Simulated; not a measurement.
Given:

End structure of Cl on the unreconstructed (001) (indexed on the two-atom tetragonal cell) surface of TiAl (top plane Ti), one in a 1x1 cell, started at the site 'bridge Ti-Ti (span 2.8 Å)':

```
CELL_PARAMETERS angstrom
      2.82550     0.00000     0.00000
      0.00000     2.82550     0.00000
      0.00000     0.00000    27.50000
ATOMIC_POSITIONS crystal
  Ti 0.50000 0.50000 0.35546
  Al 0.00000 0.00000 0.42592
  Ti 0.50000 0.50000 0.50030
  Al 0.00000 0.00000 0.57304
  Ti 0.50000 0.50000 0.64458
  Cl 0.00000 0.50000 0.71209
```

Slab: 6 atoms, 7.9 Å thick at the start under the adsorbate (thin: gaps and levels are the slab's own); k 10x10x1, smearing 0.1 eV, dipole-corrected; 2 atoms held, the rest relaxed; symmetry of the start imposed; no spin, no spin-orbit, no U, no dispersion correction.

More negative is more strongly bound.

What shift of the top vacuum level against the same slab when clean does PBE run with an electronic-structure code give?

0.49 eV

Predict the work function of the top face from PBE.

4.89 eV

What is the computed adsorption energy against ½ Cl2(g) (PBE)?

-2.46 eV
